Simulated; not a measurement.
A structure of diamond-type Ge, (110) cell, strained to GaAs +3.0% (held in plane at the lattice of GaAs strained by +3 %) (the substrate's cell is 0.1 % off cubic on its mesh, so the two in-plane strains differ) off equilibrium:

```
CELL_PARAMETERS angstrom
      4.18609     0.00000     0.00000
      0.00000     5.91401     0.00000
      0.00000     0.00000     3.99084
ATOMIC_POSITIONS crystal
  Ge 0.00000 0.00000 0.00000
  Ge 0.50000 0.25000 0.00000
  Ge 0.50000 0.50000 0.50000
  Ge 0.00000 0.75000 0.50000
```

Method: PBE (plane waves to 420 eV, PAW). No spin–orbit coupling. Its k-point mesh 8×5×8, Fermi–Dirac width 0.01 eV.

**Question.** What forces act on the atoms (eV/Å, in the order given), and what is the pressure?

**Answer.** 
```tsv
atom	Fx	Fy	Fz
Ge1	0.000	0.329	0.000
Ge2	0.000	-0.329	0.000
Ge3	0.000	0.329	0.000
Ge4	0.000	-0.329	0.000
```

Pressure: -1.55 GPa.
